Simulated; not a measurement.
Effect of pressure 4.5 GPa on CdGeAs2

Start from CdGeAs$_{2}$ in the chalcopyrite structure (space group I-42d, No. 122; a = 5.8735 Å, c = 11.2264 Å).

It is then changed as follows: cell and atoms relaxed at a pressure of 4.5 GPa.

All numbers come from LDA/PAW, no SOC. Settings: 8×8×8 k-points, 0.05 eV Fermi–Dirac smearing.

The volume per atom drops by 1.401 Å³, from 24.21 Å³ to 22.80 Å³ and the density rises by 0.353 g/cm³ (5.74 g/cm³ → 6.10 g/cm³). The lattice parameter a falls by 10.63 pm to 576.7 pm and the c/a ratio falls by 0.009 (1.911 → 1.902). The shortest interatomic distance shrinks by 4.67 pm, from 242.6 pm to 238.0 pm and the band gap becomes zero (base: 0.11 eV) (uncertain: the edges found look like a band crossing or inverted bands; the base alone).

Cost of the whole job for the changed cell (relaxation, final SCF and bands): around 5 core-minutes (rough).

Load acts through the strain it causes; cell and atoms are relaxed under it. Whether these cells are dynamically stable was not tested. The final runs are not spin-polarised. Gaps under 0.05 eV, about the width of the smearing, are given as zero. CdGeAs2 is in reality a semiconductor with a clear gap, which LDA badly underestimates. The base's small LDA gap seems to come from inverted bands, so its closing under pressure shouldn't be read as the real material's trend.
